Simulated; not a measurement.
Unnamed-code run on MgSe (F-43m, 2 atoms in the cell): self-consistent single point.

Level of theory: HSE06, default PAW files made with PBE (plane waves; the unnamed code).

```xyz
2
Lattice="0.0000 2.9689 2.9689 2.9689 0.0000 2.9689 2.9689 2.9689 0.0000" Properties=species:S:1:pos:R:3 pbc="T T T"
Mg     0.0000     0.0000     0.0000
Se     1.4845     1.4845     1.4845
```

Reference input (self-consistent single point, DFT, HSE06, plane waves, default PAW files made with PBE): basis.ecutwfc = 30.9 Ry; kpoints.mp_grid.grid = 7 7 7; hamiltonian.xc = hse06; hamiltonian.pseudopotentials = {kind: paw} (the program's default PAW files); scf.occupations.method = fixed. This run's input differs from it in these lines:

Unnamed-code input:
```diff
@@ -11,3 +11,3 @@
 kpoints:
-  mp_grid: { grid: [7, 7, 7] }
+  mp_grid: { grid: [5, 5, 5] }
 hamiltonian:
```

Output, abridged:

```
   [... inner SCF lines left out ...]
SCF 1 stopped early in 2 iterations: F = -7395.380739 eV  dr2 = 1.50e-5
Functional: x = pbe(κ = 0.804, μ = 0.2195149727645171) + 0.25 (exact − pbe) at short range (hse, ω = 0.20786987370883472 Å⁻¹), c = pbe(β = 0.06672455060314922); HSE06 as pw.x's `hse` composes it (authors' and Libxc's form: `xc: wpbeh`)
Exchange kernel: α = 0.2500, screened, ω = 0.2079 Å⁻¹, Wigner–Seitz truncation, v(0) = 1045.2349 eV·Å³, q-mesh 5×5×5, nearest image of the exchange supercell L = 20.99 Å, pair-density grid 15×15×15, without the augmentation charges, whose exchange [...]
SCF 2 stopped early in 5 iterations: F = -7397.384003 eV  dr2 = 3.71e-6
hybrid outer 1: dexx = +3.908e-3 eV, tail = 5.87e-5 eV
Exchange kernel: α = 0.2500, screened, ω = 0.2079 Å⁻¹, Wigner–Seitz truncation, v(0) = 1045.2349 eV·Å³, q-mesh 5×5×5, nearest image of the exchange supercell L = 20.99 Å, pair-density grid 15×15×15, without the augmentation charges, whose exchange [...]
SCF 3 converged in 4 iterations: F = -7397.384092 eV  dr2 = 3.08e-9
hybrid outer 2: dexx = +7.607e-7 eV, tail = 2.74e-8 eV, Δε = 2.18e-3 eV (about 8.91e-5 eV left of the loop's levels)
hybrid SCF converged: 2 outer / 9 inner (+2 warm-up), last move |dexx| = 7.61e-7 eV, tail = 2.74e-8 eV
Stability not checked (fock_operator)
Free energy (F): -7397.384092 eV
Frozen-core exchange: fock
Internal energy: -7397.384092 eV  (E = F + TS)
E sigma→0 (E₀):  -7397.384092 eV
Fermi energy:    3.556312 eV
--- Forces (eV/Å), atoms counted from 1 ---
  atom   1  Mg     0.00000000    -0.00000000     0.00000000
  atom   2  Se    -0.00000000     0.00000000     0.00000000
--- Stress (GPa, compression-positive) ---
        0.415071       0.000000      -0.000000
       -0.000000       0.415071       0.000000
       -0.000000       0.000000       0.415071
  P = ⅓ Tr σ = 0.4151 GPa (4.151 kbar)
  The stress holds the Pulay correction. Without it, at fixed plane waves, as pw.x and ABINIT print it: P = 0.4043 GPa
```

The run converged, with 11 iterations in all over 3 SCF loops. Against the reference run the free energy goes up by 1.6 meV/atom, the pressure hardly changes (0.40 to 0.42 GPa) and the gap on the mesh hardly changes (3.642 to 3.644 eV).

The starting cell comes from a database of computed structures (which also holds hypothetical and non-ambient phases and stackings), without a prior relaxation at this level. The unnamed code's pressure includes its estimate of the finite-basis (Pulay) stress.
